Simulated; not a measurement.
Si on the 1x1 (111) surface of fcc Cu, one in a 2x2 cell, energies for each (22.8 Å²). Energies are against bulk silicon, per atom (not a free atom), without zero-point or thermal terms; each row is named by its start.

Level of theory: PBE (plane waves to 420 eV, PAW).

Set-up: 17 atoms, 6.2 Å thick at the start under the adsorbate (thin: gaps and levels are the slab's own); mesh 6x6x1; 0.1 eV smearing; dipole correction on; 8 atoms held, the rest relaxed; each run with such symmetry as its start has; spin-polarised, no spin-orbit, no U, no dispersion correction.

A negative adsorption energy means that the adsorbate is more stable on the surface than in its reference. Starts that drift may end in the same place. Heights count from the host atoms within 0.3 Å of the top one.

| starting site | E_ads (eV) | height (Å) | nearest host atom (Å) | bonded to | Δ work function (eV) | lateral drift (Å) | moment (μB) |
|---|---|---|---|---|---|---|---|
| top Cu | 1.37 | 1.70 | Cu 2.15 | Cu | 0.07 | 0.0 | 0.0 |
| hollow Cu-Cu-Cu over Cu at depth 2.1 Å | 0.76 | 1.68 | Cu 2.30 | 3 Cu | 0.08 | 0.0 | 0.0 |
| hollow Cu-Cu-Cu over Cu at depth 4.1 Å | 0.70 | 1.68 | Cu 2.30 | 3 Cu | 0.08 | 0.0 | 0.0 |
| bridge Cu-Cu (span 2.6 Å) | 0.70 | 1.68 | Cu 2.30 | 3 Cu | 0.08 | 0.7 | 0.0 |
